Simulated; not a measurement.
The parent structure is HgS in the zinc blende structure (space group F-43m, No. 216; a = 5.876 Å). Axes: x, y, z lie along the cube axes.

Method: Kohn–Sham DFT with the PBEsol functional, run with PAW and 420 eV plane waves, no spin-orbit coupling.

For the base:

| Quantity | Result |
|---|---|
| Shortest interatomic distance | 2.544 Å |
| Pressure | 0.0 GPa |

Now apply this change: uniaxial strain ε_zz = +1.50 %, all other strain components held at zero, atoms relaxed at fixed cell.

**Question.** What does the calculation give for the energy relative to the base after the change?

**Answer.** The energy grows by 1.3 meV/atom.

**Question.** Estimate the effect on the shortest interatomic distance.

**Answer.** The shortest interatomic distance grows by 0.013 Å to 2.557 Å.

**Question.** What does the calculation give for the pressure after the change?

**Answer.** The pressure (mean of the normal stresses, compression positive) goes from zero to -0.9 GPa.

A case with no gap was solved on a k-mesh chosen for an insulator, which is coarse for it. No phonon test of stability was made. All final runs are without spin polarisation.
